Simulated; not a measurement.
Start of a relaxation of Si0.25Ge0.75 (zinc blende type, (001) cell of 16 atoms) strained to Si (held in plane at the lattice of Si; the alloy is one fixed pattern in a 16-atom cell, repeated, and so ordered):

```xyz
16
Lattice="7.7381 0.0000 0.0000 0.0000 7.7381 0.0000 0.0000 0.0000 5.8369" Properties=species:S:1:pos:R:3 pbc="T T T"
Si     0.0000     0.0000     0.0000
Ge     0.0000     3.8690     0.0000
Si     3.8690     0.0000     0.0000
Ge     3.8690     3.8690     0.0000
Ge     1.9345     0.0000     1.4592
Ge     1.9345     3.8690     1.4592
Ge     5.8036     0.0000     1.4592
Ge     5.8036     3.8690     1.4592
Ge     1.9345     1.9345     2.9185
Ge     1.9345     5.8036     2.9185
Si     5.8036     1.9345     2.9185
Ge     5.8036     5.8036     2.9185
Ge     0.0000     1.9345     4.3777
Ge     0.0000     5.8036     4.3777
Ge     3.8690     1.9345     4.3777
Si     3.8690     5.8036     4.3777
```

Computed with PBE (plane waves to 420 eV, PAW). No spin–orbit coupling. Its k-point mesh 4×4×5, Fermi–Dirac width 0.01 eV.

Held fixed: cell quantities a, b, angles; free forces relaxed under 0.015 eV/Å.

Q: What does it relax into, and how much energy is released?

A: The energy falls by 0.122 eV, and the end has space group P1.

```xyz
16
Lattice="7.7381 0.0000 0.0000 0.0000 7.7381 0.0000 0.0000 0.0000 5.8167" Properties=species:S:1:pos:R:3 pbc="T T T"
Si    -0.0108     0.0045     0.0071
Ge    -0.0109     3.8634     0.0086
Si     3.8799    -0.0192    -0.0245
Ge     3.8801     3.8907    -0.0262
Ge     1.9439    -0.0046     1.3926
Ge     1.9454     3.8742     1.4634
Ge     5.7940     0.0205     1.4273
Ge     5.7925     3.8480     1.4979
Ge     1.9400     1.9128     2.9007
Ge     1.9657     5.8265     2.9347
Si     5.7968     1.9122     2.9004
Ge     5.7736     5.8254     2.9338
Ge    -0.0322     1.8967     4.3538
Ge    -0.0056     5.8395     4.3886
Ge     3.9000     1.8976     4.3548
Si     3.8760     5.8403     4.3872
```
